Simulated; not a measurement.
The parent structure is CdGa$_{2}$Te$_{4}$ (space group I-4, No. 82; a = 6.105 Å, c = 11.788 Å). Axes: x, y, z lie along a, b, c of the conventional cell.

The values are results of plane-wave PAW DFT at the PBEsol level (unnamed code 420 eV), without spin-orbit coupling, not measurements.

The change: every lattice vector is stretched by 3.00 %; the atoms relax in the strained cell.

Problem. Predict the stress tensor and what it implies for the stiffness.

Solution. Stress of the strained cell less that of the base (GPa, compression positive):
```
  -2.07    0.00    0.00
   0.00   -2.07    0.00
   0.00    0.00   -2.31
```

Then B = −ΔP/(ΔV/V₀) with ΔV/V₀ = 0.0927 gives secant stiffness values (nonlinear terms included at this strain): B (at held cell shape, above the free-shape value) ≈ 23 GPa.

As a check, the harmonic strain energy −½ V₀ Δσ:ε is 19 meV/atom; the computed energy rise is 21 meV/atom.

No phonon test of stability was made.
